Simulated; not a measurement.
# ZnS, point defects

The reference is an 8-atom supercell of ZnS in the wurtzite structure (space group P6_3mc, No. 186; a = 3.7822 Å, c = 6.2077 Å) at its relaxed geometry.

One neutral defect a cell, atoms relaxed at fixed cell.

Computed with PBEsol, PAW, 420 eV (no spin-orbit coupling).

```json
[
 {"case": "perfect supercell", "largest displacement of a host atom from its site in the perfect cell": "–", "pressure": "0.0 GPa"},
 {"case": "Ga on a Zn site, symmetric start", "largest displacement of a host atom from its site in the perfect cell": "0.17 Å", "pressure": "3.9 GPa"},
 {"case": "Zn vacancy, symmetric start", "largest displacement of a host atom from its site in the perfect cell": "0.08 Å", "pressure": "-2.4 GPa"},
 {"case": "S vacancy, symmetric start", "largest displacement of a host atom from its site in the perfect cell": "0.27 Å", "pressure": "-5.7 GPa"},
 {"case": "Li interstitial (started 2.32 Å from the nearest host atom)", "largest displacement of a host atom from its site in the perfect cell": "0.17 Å", "pressure": "5.5 GPa"},
 {"case": "Li interstitial (started 2.42 Å from the nearest host atom)", "largest displacement of a host atom from its site in the perfect cell": "…", "pressure": "5.5 GPa"}
]
```

Question: Some entries are withheld; estimate them.

Answer: 
- Li interstitial (started 2.42 Å from the nearest host atom), largest displacement of a host atom from its site in the perfect cell: 0.18 Å

Both Li starts relax to nearly the same structure, so their two rows are one interstitial site reached twice, and the small difference between their displacements is relaxation noise.

The magnetic state is the one reached from the starting moments; the real material's order can differ, and small cells can't hold many antiferromagnetic ones. In so small a cell the defect repeats every few ångströms: this is an ordered compound, not a dilute defect. A case with no gap was solved on a k-mesh chosen for an insulator, which is coarse for it. Defects with a symmetric start kept the site's symmetry and may sit on a saddle; the others started slightly shaken. Starting moments died away, wholly or in part, for Ga on a Zn site, S vacancy, Li interstitial (started 2.32 Å from the nearest host atom) and Li interstitial (started 2.42 Å from the nearest host atom); another magnetic solution may exist.
